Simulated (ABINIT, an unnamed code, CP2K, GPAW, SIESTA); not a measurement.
One structure in several programs: C (Fd-3m, 2 atoms in the cell)

Band-structure calculation.

```yaml
crystal:
  lattice:
    - [0.00000, 1.79426, 1.79426]
    - [1.79426, 0.00000, 1.79426]
    - [1.79426, 1.79426, 0.00000]
  atoms:
    - { symbol: C, position: [0.50000, 0.50000, 0.50000] }
    - { symbol: C, position: [0.75000, 0.75000, 0.75000] }
```

Shared settings, as the unnamed code writes them: kpoints.mp_grid.grid = 13 13 13; scf.occupations.method = fixed. Potentials and cutoffs stand in the table.

| code | model | gap along the path (eV) | smallest direct gap (eV) | cutoff |
|---|---|---|---|---|
| GPAW | PBE, GPAW PAW datasets PBE (gpaw-data 1.0.1) | 4.13 | 5.55 | 900 eV |
| ABINIT | PBE, norm-conserving pseudopotentials (PseudoDojo nc-sr-05 PBE standard) | 4.14 | 5.57 | 41 Ha |
| SIESTA | GGA PBE, numerical atomic orbitals DZP, PseudoDojo PBE standard norm-conserving potentials (rewritten from UPF to PSML) | 4.21 | 5.61 | grid 400 Ry |
| unnamed code | PBE, default PAW files | 4.10 | 5.54 | 420 eV |
| CP2K | PBE, GPW, DZVP-MOLOPT-SR-GTH basis, GTH-PBE potentials (GTH_POTENTIALS) | 4.24 | 5.56 | grid 400 Ry |

The spread over the programs that give each value: gap along the path within 0.14 eV; smallest direct gap within 0.07 eV. The programs don't all sample the path at the same k-points, and the conduction-band minimum lies between Γ and X, so the small differences in the gap along the path among GPAW, ABINIT and the unnamed code can come from the sampling. On the 13 × 13 × 13 mesh, GPAW and the unnamed code both give 4.11 eV.

SIESTA and CP2K use small atom-centred bases, whose incompleteness enters pressures, forces and empty levels differently from a plane-wave cutoff.

The starting cell comes from a database of computed structures (which also holds hypothetical and non-ambient phases and stackings), without a prior relaxation at this level. Its lattice was rescaled by a random factor within 2.5 % of one.

Left out of this page: Quantum ESPRESSO, Elk and FLEUR (not drawn, or without a comparable value).

Keys are those of the unnamed code.
